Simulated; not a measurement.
Start of a relaxation of WTe2 on WTe2 on WTe2 on WTe2 (WTe2 trigonal-prismatic (1H), a metastable form; facing atoms over hollows or bridges):

```yaml
crystal:
  lattice:
    - [3.51016, 0.00000, 0.00000]
    - [-1.75508, 3.03989, 0.00000]
    - [0.00000, 0.00000, 41.78000]
  atoms:
    - { symbol: Te, position: [0.66667, 0.33333, 0.21541] }
    - { symbol: W, position: [0.33333, 0.66667, 0.25874] }
    - { symbol: Te, position: [0.66667, 0.33333, 0.30206] }
    - { symbol: Te, position: [0.00000, 0.00000, 0.37626] }
    - { symbol: W, position: [0.66667, 0.33333, 0.41958] }
    - { symbol: Te, position: [0.00000, 0.00000, 0.46290] }
    - { symbol: Te, position: [0.33333, 0.66667, 0.53710] }
    - { symbol: W, position: [0.00000, 0.00000, 0.58042] }
    - { symbol: Te, position: [0.33333, 0.66667, 0.62374] }
    - { symbol: Te, position: [0.66667, 0.33333, 0.69794] }
    - { symbol: W, position: [0.33333, 0.66667, 0.74126] }
    - { symbol: Te, position: [0.66667, 0.33333, 0.78459] }
```

Method: PBE+D3(BJ) (plane waves to 420 eV, PAW). Spin–orbit coupling is left out. Its k-point mesh 9×9×1, Fermi–Dirac width 0.01 eV. A dipole correction is on.

Held fixed: the whole cell; free forces relaxed under 0.012 eV/Å.

What does it relax into, and how much energy is released?

The energy falls by 0.033 eV, and the end has space group P3m1, which the start had and the run cannot lower; the largest move of an atom within the cell is 0.270 Å (Te1).

```yaml
crystal:
  lattice:
    - [3.51016, 0.00000, 0.00000]
    - [-1.75508, 3.03989, 0.00000]
    - [0.00000, 0.00000, 41.78000]
  atoms:
    - { symbol: Te, position: [0.66667, 0.33333, 0.20895] }
    - { symbol: W, position: [0.33333, 0.66667, 0.25261] }
    - { symbol: Te, position: [0.66667, 0.33333, 0.29618] }
    - { symbol: Te, position: [0.00000, 0.00000, 0.37400] }
    - { symbol: W, position: [0.66667, 0.33333, 0.41763] }
    - { symbol: Te, position: [0.00000, 0.00000, 0.46111] }
    - { symbol: Te, position: [0.33333, 0.66667, 0.53885] }
    - { symbol: W, position: [0.00000, 0.00000, 0.58248] }
    - { symbol: Te, position: [0.33333, 0.66667, 0.62596] }
    - { symbol: Te, position: [0.66667, 0.33333, 0.70376] }
    - { symbol: W, position: [0.33333, 0.66667, 0.74742] }
    - { symbol: Te, position: [0.66667, 0.33333, 0.79104] }
```
